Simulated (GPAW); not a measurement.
Worked example: self-consistent single point of Hf₂HC (R-3m, 4 atoms in the cell) in GPAW.

Method of the run: PBEsol, GPAW PAW datasets PBEsol (made by gpaw-setup) (plane waves; GPAW 25.7.0).

The change in words: lattice scaled by 0.98. Reference geometry:
```yaml
crystal:
  lattice:
    - [1.67971, 0.96978, 5.28561]
    - [-1.67971, 0.96978, 5.28561]
    - [0.00000, -1.93956, 5.28561]
  atoms:
    - { symbol: Hf, position: [0.75545, 0.75545, 0.75545] }
    - { symbol: Hf, position: [0.24455, 0.24455, 0.24455] }
    - { symbol: H, position: [0.00000, 0.00000, 0.00000] }
    - { symbol: C, position: [0.50000, 0.50000, 0.50000] }
```

Reference input (self-consistent single point, DFT PBEsol, plane waves, GPAW PAW datasets PBEsol (made by gpaw-setup)): mode = pw; ecut = 950 eV; xc = PBEsol; kpts = 11 11 11; mesh shift (steps) = 0 0 0; occupations.name = methfessel-paxton; occupations.width = 0.272 eV; occupations.order = 0; nbands = -8; convergence.density = 1e-05 e/electron; symmetry.symmorphic = false; symmetry.tolerance = 0.0005. This run's input differs from it in these lines:

```diff
@@ -5,5 +5,5 @@
 atoms = Atoms(['Hf', 'Hf', 'H', 'C'],
-              cell=[[1.679710, 0.969781, 5.285606],
-                    [-1.679710, 0.969781, 5.285606],
-                    [0.000000, -1.939562, 5.285606]],
+              cell=[[1.646116, 0.950385, 5.179894],
+                    [-1.646116, 0.950385, 5.179894],
+                    [0.000000, -1.900771, 5.179894]],
               scaled_positions=[[0.755447, 0.755447, 0.755447],
```

The program printed (abridged):

```
     iter     time        total  log10-change:
                         energy   eigst   dens
iter:   1 --:--:--   -34.824905
iter:   2 --:--:--   -33.941515   -1.09  -1.01
iter:   3 --:--:--   -32.101000   -0.05  -1.06
iter:   4 --:--:--   -32.102610   -1.31  -1.44
iter:   5 --:--:--   -32.225195   -1.39  -1.50
iter:   6 --:--:--   -32.108547   -1.37  -1.63
iter:   7 --:--:--   -32.091476   -1.92  -1.93
iter:   8 --:--:--   -32.096173   -2.83  -2.20
iter:   9 --:--:--   -32.097726c  -3.27  -2.58
iter:  10 --:--:--   -32.094601c  -3.00  -2.64
iter:  11 --:--:--   -32.094485c  -4.28  -3.17
iter:  12 --:--:--   -32.094497c  -4.60  -3.32
iter:  13 --:--:--   -32.094468c  -5.80  -3.38
   [... 5 lines left out ...]
iter:  19 --:--:--   -32.094450c  -5.41  -3.84
iter:  20 --:--:--   -32.094451c  -6.78  -4.47
iter:  21 --:--:--   -32.094454c  -7.40  -4.58
iter:  22 --:--:--   -32.094453c  -6.78  -4.61
iter:  23 --:--:--   -32.094455c  -7.87c -4.79
iter:  24 --:--:--   -32.094455c  -8.59c -5.05c
Converged after 24 iterations.

Dipole moment: (0.000000, -0.000000, -0.000000) |e|*Ang

Energy contributions relative to reference atoms: (reference = -820559.957013)

Kinetic:        +30.304782
Potential:      -30.271251
External:        +0.000000
XC:             -31.198534
Entropy (-ST):   -0.070120
Local:           -0.894392
SIC:             +0.000000
--------------------------
Free energy:    -32.129515
Extrapolated:   -32.094455

Showing only first 2 kpts
 Kpt  Band  Eigenvalues  Occupancy
  0    12      7.55394    2.00000
  0    13     11.39349    0.00012
  0    14     11.39350    0.00012
  0    15     12.15590    0.00000

  1    12      7.71171    2.00000
  1    13     10.72267    0.72040
  1    14     11.41215    0.00008
  1    15     12.28795    0.00000

Fermi level: 10.65383

No gap
No difference between direct/indirect transitions
Energy (eV): -32.094455

Forces in eV/Ang:
  0 Hf   -0.00000    0.00000   -0.05569
  1 Hf    0.00000   -0.00000    0.05569
  2 H     0.00000   -0.00000   -0.00000
  3 C    -0.00000   -0.00000    0.00000

Stress tensor:
     0.012803     0.000000     0.000000
     0.000000     0.012803     0.000000
     0.000000     0.000000     0.008577
Stress (GPa, Voigt): [2.0513 2.0513 1.3741 0.     0.     0.    ]
```

The run converged in 24 iterations. GPAW prints stress with tension positive. Against the reference run the free energy falls by 34.3 meV/atom and the largest force goes from 0.499 to 0.056 eV/Å.

At such cutoffs GPAW's stress carries a finite-basis (Pulay) error, which enters relaxed cells too; its log prints stress with tension positive.

The starting cell comes from a database of computed structures (which also holds hypothetical and non-ambient phases and stackings), without a prior relaxation at this level. Its lattice was rescaled by a random factor within 2.5 % of one. For this run, on top of that: lattice scaled by 0.98.

Cost on one core of a shared machine: roughly 7 min.
